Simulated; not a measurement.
A structure of MgI2 on InSe (MgI2 octahedral (1T); layers strained to one cell) off equilibrium:

```
CELL_PARAMETERS angstrom
      4.02908     0.00000     0.00000
     -2.01454     3.48929     0.00000
      0.00000     0.00000    29.88000
ATOMIC_POSITIONS crystal
  Se 0.66667 0.33333 0.30120
  In 0.33333 0.66667 0.34404
  In 0.33333 0.66667 0.43842
  Se 0.66667 0.33333 0.48126
  I  0.00000 0.00000 0.58501
  Mg 0.33333 0.66667 0.64190
  I  0.66667 0.33333 0.69880
```

Method: PBE+D3(BJ) (plane waves to 420 eV, PAW). No spin–orbit coupling. Its k-point mesh 9×9×1, Fermi–Dirac width 0.01 eV. A dipole correction is on.

Question: What forces act on the atoms (eV/Å, in the order given)?

Answer: 
```json
[
 {"atom": "Se1", "Fx": "0.000", "Fy": "0.000", "Fz": "-0.085"},
 {"atom": "In2", "Fx": "0.000", "Fy": "0.000", "Fz": "0.210"},
 {"atom": "In3", "Fx": "0.000", "Fy": "0.000", "Fz": "-0.200"},
 {"atom": "Se4", "Fx": "0.000", "Fy": "0.000", "Fz": "0.011"},
 {"atom": "I5", "Fx": "0.000", "Fy": "0.000", "Fz": "-0.002"},
 {"atom": "Mg6", "Fx": "0.000", "Fy": "0.000", "Fz": "-0.015"},
 {"atom": "I7", "Fx": "0.000", "Fy": "0.000", "Fz": "0.080"}
]
```
